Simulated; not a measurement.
The structure below was relaxed with PBEsol, PAW, 420 eV (no spin-orbit coupling).

Space group Pmmn, origin choice 1 (No. 59); a = 2.8344 Å, b = 3.6437 Å, c = 5.1062 Å, α = β = γ = 90.00°

| atom | site | symmetry | x | y | z |
|---|---|---|---|---|---|
| Al | 2a | mm2 | 0.0000 | 0.0000 | 0.8520 |
| Cu | 2a | mm2 | 0.0000 | 0.0000 | 0.3649 |

Problem. Write out a cell with all atoms.

Solution. 
```cif
data_Al2Cu2
_chemical_formula_sum 'Al2 Cu2'
_space_group_name_H-M_alt 'P 1'
_space_group_IT_number 1
_cell_length_a 2.83435
_cell_length_b 3.64370
_cell_length_c 5.10623
_cell_angle_alpha 90.000
_cell_angle_beta 90.000
_cell_angle_gamma 90.000
loop_
_space_group_symop_operation_xyz
  'x, y, z'
loop_
_atom_site_label
_atom_site_type_symbol
_atom_site_fract_x
_atom_site_fract_y
_atom_site_fract_z
_atom_site_occupancy
Al1 Al 0.00000 0.00000 0.85197 1
Cu1 Cu 0.50000 0.50000 0.63511 1
Cu2 Cu 0.00000 0.00000 0.36489 1
Al2 Al 0.50000 0.50000 0.14803 1
```
This is the conventional cell.

These are small ordered cells, not random alloys; other orderings at the same x differ. Each relaxation kept the symmetry of its starting cell; stability was not tested. No spin polarisation for AlCu.
